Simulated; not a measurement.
## Element substitutions in hypothetical zinc blende PtTe

Start from PtTe in the zinc blende structure (space group F-43m, No. 216; a hypothetical phase, not in the database extracts checked).

```
CELL_PARAMETERS angstrom
      0.00000     2.98830     2.98830
      2.98830     0.00000     2.98830
      2.98830     2.98830     0.00000
ATOMIC_POSITIONS crystal
  Te 0.25000 0.25000 0.25000
  Pt 0.00000 0.00000 0.00000
```

Each row replaces one element on all its sites; cell and atoms are relaxed.

Method: r2SCAN (PAW, no spin-orbit coupling).

Candidates:
(a) Pt → Pd
(b) Pt → Hg
(c) Te → Cu
(d) Te → Se

For the base:

* **Volume per atom**: 26.69 Å³

Task: Order them by volume per atom, highest first.

Result: (b) Pt → Hg (35.49 Å³), (a) Pt → Pd (26.96 Å³), (d) Te → Se (22.45 Å³), (c) Te → Cu (20.40 Å³)

Relaxations started from symmetric cells, and stability against distortions was not tested. As relaxed here, PdTe, CuPt and PtSe are hypothetical phases, not in the database extracts checked. The final runs are not spin-polarised. An odd electron count without spin: CuPt.
